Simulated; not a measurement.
The starting structures come from a database of crystals and need not be the phases stable at ambient conditions.

By PBEsol, the system below comes out a metal.

Without scattering a metal conducts by its projected Fermi surface.

Here is the system:

```
CELL_PARAMETERS angstrom
      6.17181     0.00000     0.00000
      3.01734     5.38394     0.00000
      1.05149    -3.00001     1.69514
ATOMIC_POSITIONS crystal
  Ni 0.00000 0.00000 0.00000
  Ni 0.00000 0.50000 0.50000
  As 0.66667 0.58333 0.25000
  As 0.33333 0.41667 0.75000
```

The cell is taken as given; by PBEsol it stands under a pressure of -2.3 GPa.

The current flows along the normal of the first two printed cell vectors, the (111) plane of the conventional cell. No spin-orbit coupling; the value is a mean over 0.1 eV about the Fermi level.

Task: Predict the ballistic conductance per area from PBEsol.

Result: 0.93 × 10¹⁵ S/m² for both spins.
